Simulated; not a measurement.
CdS under load (space group P6_3mc), r2SCAN with spin-orbit coupling, rigid bands. Condition of this run: uniaxial stress along c of 3.2 GPa (compression positive) (the target of the relaxation). Band gap 1.73 eV, N_c = 1.79e18 cm⁻³ and N_v = 2.74e19 cm⁻³ at 300 K, conductivity masses along z (a = (4.21, 0.00, 0.00) Å; b = (-2.10, 3.64, 0.00) Å; c = (0.00, 0.00, 6.32) Å) of 0.181 mₑ (electrons) and 0.519 mₑ (holes). Take k_BT = 0.02585 eV.

Q: What thermal injection velocity √(2k_BT/πm) limits a ballistic channel along the direction named?

A: 1.26e7 cm/s for electrons and 7.47e6 cm/s for holes, a ratio of √(m_h/m_e) = 1.69, for dilute carriers.

Q: A film of it is 8 nm thick, with its normal along the direction named. Estimate the confinement energies in an infinite well.

A: ħ²π²/(2m t²) = 0.376 eV·nm²/(m/mₑ × t²) gives 32.5 meV for electrons and 11.3 meV for holes, so the gap would widen to about 1.77 eV. Finite barriers and nonparabolic bands lower this, and with several valleys or bands the heaviest mass along the normal sets the lowest level, not this average.

Q: Find the intrinsic carrier density and the intrinsic Fermi level.

A: n_i = √(N_c N_v) exp(−E_g/2k_BT) = 7.00e18 × exp(−33.46) = 2.1e4 cm⁻³. The level lies (k_BT/2) ln(N_v/N_c) = 35 meV from mid-gap (positive towards the conduction band). Each 0.1 eV added to the gap lowers n_i by a factor of 6.9.

Rigid bands with the computed gap; masses take one relaxation time for all states. Geometry: cell and atoms relaxed with PBEsol.
